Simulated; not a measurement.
Start of a relaxation of antimonene on antimonene on antimonene on antimonene (facing atoms over hollows or bridges; antimonene a predicted or substrate-bound sheet, here free):

```xyz
8
Lattice="4.0691 0.0000 0.0000 -2.0345 3.5239 0.0000 0.0000 0.0000 34.6100" Properties=species:S:1:pos:R:3 pbc="T T T"
Sb     0.0000     2.3493     9.0000
Sb     2.0345     1.1746    10.6400
Sb     0.0000     2.3493    13.9900
Sb     0.0000     0.0000    15.6300
Sb     0.0000     2.3493    18.9800
Sb     2.0345     1.1746    20.6200
Sb     0.0000     2.3493    23.9700
Sb     0.0000     0.0000    25.6100
```

Level of theory: PBE+D3(BJ) (plane waves to 420 eV, PAW). Spin–orbit coupling is left out. Its k-point mesh 9×9×1, Fermi–Dirac width 0.01 eV. A dipole correction is on.

Held fixed: the whole cell; free forces relaxed under 0.012 eV/Å.

Question: What does it relax into, and how much energy is released?

Answer: The energy falls by 0.307 eV, and the end has space group P3m1, which the start had and the run cannot lower; the largest move of an atom within the cell is 1.004 Å (Sb2).

```xyz
8
Lattice="4.0691 0.0000 0.0000 -2.0345 3.5239 0.0000 0.0000 0.0000 34.6100" Properties=species:S:1:pos:R:3 pbc="T T T"
Sb     0.0000     2.3493     9.9782
Sb     2.0345     1.1746    11.6442
Sb     0.0000     2.3493    14.3093
Sb     0.0000     0.0000    15.9705
Sb     0.0000     2.3493    18.6403
Sb     2.0345     1.1746    20.2987
Sb     0.0000     2.3493    22.9748
Sb     0.0000     0.0000    24.6240
```
